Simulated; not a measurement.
We look at the energy change from cell B to cell A (6 Ga replaced by In, in a slab cell with eight atoms a plane). Reaction: cell B + 6 InAs (zinc blende) → cell A + 6 GaAs (zinc blende). Negative: the products are lower in energy.

Cell A: a slab of GaAs (zinc blende, F-43m) cut along (100), 70 atoms, rectangular cell of 8.13 × 16.25 Å (132.1 Å²), symmetry P1 within 0.02 Å, 12.1 Å thick under 16 Å of vacuum, in-plane vectors held at the crystal's; planes from bottom to top: H8 | Ga8H4 | As8 | Ga8 | As8 | Ga8 | As8 | In6 | As4, its two faces unlike (dipole correction applied); added, foreign or displaced atoms, above the top plane and below the bottom plane and within the planes: In6As4 bound through In to the As plane below, the shortest bonds 2.60–2.61 Å; As2 bound through each As to 2 Ga, the shortest bonds 2.49 Å; two times H bound to 2 Ga at 1.73 Å; eight times H bound to 1 Ga at 1.56 Å; H bound to 2 Ga at 1.72 Å; H bound to 2 Ga at 1.74 Å; spin state with PBE: run without spin, k-point mesh 5×3×1.
```yaml
crystal:
  lattice:
    - [8.12667, 0.00000, 0.00000]
    - [0.00000, 16.25334, 0.00000]
    - [0.00000, 0.00000, 27.86734]
  atoms:
    - { symbol: As, position: [0.09647, 0.99686, 0.71620] }
    - { symbol: As, position: [0.40478, 0.99752, 0.71787] }
    - { symbol: As, position: [0.09768, 0.25316, 0.71673] }
    - { symbol: As, position: [0.40603, 0.25292, 0.71760] }
    - { symbol: In, position: [0.02627, 0.12540, 0.65591] }
    - { symbol: In, position: [0.47967, 0.12492, 0.65720] }
    - { symbol: In, position: [0.01775, 0.34334, 0.64336] }
    - { symbol: In, position: [0.48923, 0.34295, 0.64462] }
    - { symbol: In, position: [0.01861, 0.90585, 0.64292] }
    - { symbol: In, position: [0.49009, 0.90790, 0.64501] }
    - { symbol: As, position: [0.25520, 0.12517, 0.58842] }
    - { symbol: As, position: [0.75183, 0.12511, 0.60144] }
    - { symbol: As, position: [0.25550, 0.38193, 0.58515] }
    - { symbol: As, position: [0.75185, 0.37801, 0.59446] }
    - { symbol: As, position: [0.34446, 0.62489, 0.59777] }
    - { symbol: As, position: [0.65737, 0.62486, 0.59977] }
    - { symbol: As, position: [0.25810, 0.86799, 0.58514] }
    - { symbol: As, position: [0.75132, 0.87179, 0.59448] }
    - { symbol: Ga, position: [0.25351, 0.99973, 0.53880] }
    - { symbol: Ga, position: [0.75387, 0.00247, 0.54556] }
    - { symbol: Ga, position: [0.25521, 0.25043, 0.53854] }
    - { symbol: Ga, position: [0.75200, 0.24756, 0.54530] }
    - { symbol: Ga, position: [0.26904, 0.51536, 0.53946] }
    - { symbol: Ga, position: [0.73879, 0.51245, 0.54359] }
    - { symbol: Ga, position: [0.27303, 0.73463, 0.53927] }
    - { symbol: Ga, position: [0.73509, 0.73746, 0.54334] }
    - { symbol: As, position: [0.99751, 0.99906, 0.49084] }
    - { symbol: As, position: [0.50961, 0.00239, 0.49045] }
    - { symbol: As, position: [0.99751, 0.24951, 0.49175] }
    - { symbol: As, position: [0.50955, 0.24952, 0.48897] }
    - { symbol: As, position: [0.00053, 0.50641, 0.49440] }
    - { symbol: As, position: [0.50834, 0.49588, 0.48614] }
    - { symbol: As, position: [0.00096, 0.74511, 0.49613] }
    - { symbol: As, position: [0.50867, 0.75168, 0.48417] }
    - { symbol: Ga, position: [0.99942, 0.12483, 0.44032] }
    - { symbol: Ga, position: [0.50677, 0.12512, 0.43749] }
    - { symbol: Ga, position: [0.00009, 0.37834, 0.44367] }
    - { symbol: Ga, position: [0.50711, 0.37225, 0.43546] }
    - { symbol: Ga, position: [0.99922, 0.62819, 0.43957] }
    - { symbol: Ga, position: [0.50849, 0.62129, 0.43622] }
    - { symbol: Ga, position: [0.00078, 0.86892, 0.44268] }
    - { symbol: Ga, position: [0.50777, 0.88083, 0.43731] }
    - { symbol: As, position: [0.24845, 0.12484, 0.38882] }
    - { symbol: As, position: [0.75819, 0.12489, 0.38613] }
    - { symbol: As, position: [0.24451, 0.37495, 0.38941] }
    - { symbol: As, position: [0.76352, 0.37575, 0.38687] }
    - { symbol: As, position: [0.25090, 0.62492, 0.38798] }
    - { symbol: As, position: [0.75724, 0.62492, 0.38478] }
    - { symbol: As, position: [0.24966, 0.87526, 0.38968] }
    - { symbol: As, position: [0.75918, 0.87444, 0.38715] }
    - { symbol: Ga, position: [0.21693, 0.99933, 0.33923] }
    - { symbol: Ga, position: [0.79512, 0.99902, 0.33727] }
    - { symbol: Ga, position: [0.21645, 0.25024, 0.33923] }
    - { symbol: Ga, position: [0.79559, 0.25063, 0.33723] }
    - { symbol: Ga, position: [0.21832, 0.49961, 0.33852] }
    - { symbol: Ga, position: [0.79532, 0.49955, 0.33592] }
    - { symbol: Ga, position: [0.28787, 0.75091, 0.33922] }
    - { symbol: Ga, position: [0.71503, 0.75100, 0.33668] }
    - { symbol: H, position: [0.00658, 0.00078, 0.33091] }
    - { symbol: H, position: [0.29591, 0.99860, 0.28820] }
    - { symbol: H, position: [0.72242, 0.99770, 0.28547] }
    - { symbol: H, position: [0.00660, 0.24763, 0.33016] }
    - { symbol: H, position: [0.29703, 0.25127, 0.28841] }
    - { symbol: H, position: [0.72167, 0.25208, 0.28557] }
    - { symbol: H, position: [0.00753, 0.50012, 0.33011] }
    - { symbol: H, position: [0.29779, 0.49738, 0.28756] }
    - { symbol: H, position: [0.72402, 0.49749, 0.28398] }
    - { symbol: H, position: [0.50111, 0.75100, 0.33494] }
    - { symbol: H, position: [0.21908, 0.75286, 0.28694] }
    - { symbol: H, position: [0.77618, 0.75285, 0.28365] }
```

Cell B: a slab of composition Ga30As28H12 built on GaAs (zinc blende, F-43m) (100), with 48 atoms on that crystal's sites, 70 atoms, rectangular cell of 8.13 × 16.25 Å (132.1 Å²), symmetry P1 within 0.02 Å, 11.6 Å thick under 16 Å of vacuum, in-plane vectors held at the crystal's; planes from bottom to top: H8 | Ga8H4 | As8 | Ga8 | As8 | Ga8 | As8 | Ga6 | As4, its two faces unlike (dipole correction applied); foreign atoms: two times H bound to 2 Ga at 1.72 Å; eight times H bound to 1 Ga at 1.56 Å; H bound to 2 Ga at 1.73 Å; H bound to 2 Ga at 1.74 Å; spin state with PBE: run without spin, k-point mesh 5×3×1.
```yaml
crystal:
  lattice:
    - [8.12667, 0.00000, 0.00000]
    - [0.00000, 16.25334, 0.00000]
    - [0.00000, 0.00000, 27.46156]
  atoms:
    - { symbol: As, position: [0.09551, 0.00355, 0.71045] }
    - { symbol: As, position: [0.40665, 0.00411, 0.71196] }
    - { symbol: As, position: [0.09627, 0.24630, 0.71100] }
    - { symbol: As, position: [0.40742, 0.24587, 0.71179] }
    - { symbol: Ga, position: [0.03041, 0.12542, 0.65467] }
    - { symbol: Ga, position: [0.47520, 0.12485, 0.65571] }
    - { symbol: Ga, position: [0.02141, 0.33706, 0.64457] }
    - { symbol: Ga, position: [0.48519, 0.33643, 0.64578] }
    - { symbol: Ga, position: [0.02195, 0.91225, 0.64409] }
    - { symbol: Ga, position: [0.48577, 0.91404, 0.64591] }
    - { symbol: As, position: [0.25471, 0.12517, 0.59394] }
    - { symbol: As, position: [0.75188, 0.12518, 0.61014] }
    - { symbol: As, position: [0.25546, 0.38138, 0.59472] }
    - { symbol: As, position: [0.75170, 0.37456, 0.60626] }
    - { symbol: As, position: [0.34429, 0.62482, 0.60699] }
    - { symbol: As, position: [0.65728, 0.62474, 0.60951] }
    - { symbol: As, position: [0.25735, 0.86863, 0.59453] }
    - { symbol: As, position: [0.75130, 0.87542, 0.60605] }
    - { symbol: Ga, position: [0.25339, 0.99900, 0.54471] }
    - { symbol: Ga, position: [0.75379, 0.00327, 0.55335] }
    - { symbol: Ga, position: [0.25527, 0.25131, 0.54464] }
    - { symbol: Ga, position: [0.75188, 0.24711, 0.55327] }
    - { symbol: Ga, position: [0.26906, 0.51514, 0.54779] }
    - { symbol: Ga, position: [0.73916, 0.51031, 0.55349] }
    - { symbol: Ga, position: [0.27309, 0.73478, 0.54760] }
    - { symbol: Ga, position: [0.73568, 0.73946, 0.55332] }
    - { symbol: As, position: [0.99584, 0.99852, 0.49726] }
    - { symbol: As, position: [0.51097, 0.00188, 0.49683] }
    - { symbol: As, position: [0.99593, 0.24986, 0.49839] }
    - { symbol: As, position: [0.51105, 0.25002, 0.49547] }
    - { symbol: As, position: [0.99967, 0.50573, 0.50278] }
    - { symbol: As, position: [0.50986, 0.49524, 0.49438] }
    - { symbol: As, position: [0.00022, 0.74577, 0.50448] }
    - { symbol: As, position: [0.51052, 0.75240, 0.49246] }
    - { symbol: Ga, position: [0.99870, 0.12483, 0.44642] }
    - { symbol: Ga, position: [0.50691, 0.12516, 0.44356] }
    - { symbol: Ga, position: [0.99838, 0.37888, 0.45016] }
    - { symbol: Ga, position: [0.50755, 0.37307, 0.44174] }
    - { symbol: Ga, position: [0.99810, 0.62814, 0.44748] }
    - { symbol: Ga, position: [0.50962, 0.62146, 0.44428] }
    - { symbol: Ga, position: [0.99943, 0.86818, 0.44897] }
    - { symbol: Ga, position: [0.50857, 0.87999, 0.44343] }
    - { symbol: As, position: [0.24826, 0.12496, 0.39434] }
    - { symbol: As, position: [0.75779, 0.12499, 0.39129] }
    - { symbol: As, position: [0.24389, 0.37526, 0.39549] }
    - { symbol: As, position: [0.76306, 0.37637, 0.39214] }
    - { symbol: As, position: [0.25107, 0.62497, 0.39555] }
    - { symbol: As, position: [0.75716, 0.62501, 0.39158] }
    - { symbol: As, position: [0.24929, 0.87466, 0.39558] }
    - { symbol: As, position: [0.75918, 0.87365, 0.39229] }
    - { symbol: Ga, position: [0.21717, 0.99896, 0.34434] }
    - { symbol: Ga, position: [0.79515, 0.99870, 0.34199] }
    - { symbol: Ga, position: [0.21675, 0.25073, 0.34423] }
    - { symbol: Ga, position: [0.79575, 0.25105, 0.34190] }
    - { symbol: Ga, position: [0.21887, 0.50053, 0.34458] }
    - { symbol: Ga, position: [0.79601, 0.50069, 0.34122] }
    - { symbol: Ga, position: [0.28703, 0.74977, 0.34496] }
    - { symbol: Ga, position: [0.71450, 0.74978, 0.34173] }
    - { symbol: H, position: [0.00687, 0.00061, 0.33600] }
    - { symbol: H, position: [0.29621, 0.99743, 0.29257] }
    - { symbol: H, position: [0.72356, 0.99716, 0.28929] }
    - { symbol: H, position: [0.00703, 0.24845, 0.33508] }
    - { symbol: H, position: [0.29759, 0.25261, 0.29271] }
    - { symbol: H, position: [0.72294, 0.25280, 0.28934] }
    - { symbol: H, position: [0.00838, 0.50165, 0.33607] }
    - { symbol: H, position: [0.29840, 0.49952, 0.29287] }
    - { symbol: H, position: [0.72702, 0.49986, 0.28823] }
    - { symbol: H, position: [0.50026, 0.74947, 0.33986] }
    - { symbol: H, position: [0.21577, 0.75060, 0.29221] }
    - { symbol: H, position: [0.77632, 0.75045, 0.28800] }
```

Reference: GaAs (zinc blende, F-43m), 16 atoms in the cell, the relaxed perfect crystal repeated, atoms not moved again, k-point mesh 5×3×13 on the run's own vectors.

Reference: InAs (zinc blende, F-43m), 2 atoms in the cell, k-point mesh 10×10×10 on the run's own vectors. Conventional cell: a = 6.1865 Å, b = 6.1865 Å, c = 6.1865 Å, α = 90.00°, β = 90.00°, γ = 90.00°.

All numbers come from an electronic-structure code, plane waves with PAW, the program's default PAW set, cutoff 420 eV, 500 eV for r2SCAN. The structures are at rest with PBE, within the held lattices; other levels are single points on them. Neutral cells; Fermi-Dirac smearing of at most 0.10 eV in the solids, energies taken to zero width. The lattices are those relaxed with PBE or held as stated, so at other levels the solids can be strained, which adds to the spread. Larger cells are relaxed from a start prepared with the learned potential CHGNet, on a coarser mesh till forces fall under 0.03 eV/Å, which some starts already meet. A dispersion term (D3(BJ), or D4 for r2SCAN) was computed beside these levels and is taken off wherever the name lacks it. The PAW files were made for PBE and serve at the other functionals too. Space groups of crystals are read within 0.01 Å. No zero-point or thermal terms. The structures are the rest points that the relaxations reached, not proven lowest. Spin-orbit coupling is left out. No correction for cell size.

Question: Estimate the value that PBE returns for this input.

Answer: -0.05 eV, for cell B + 6 InAs (zinc blende) → cell A + 6 GaAs (zinc blende).

Question: List the value at the remaining levels and say how far they part.

Answer: 
```tsv
Functional	value (eV)	less PBE
r2SCAN	-0.30	-0.25
```

The levels shown span 0.25 eV, from r2SCAN (-0.30) to PBE (-0.05).
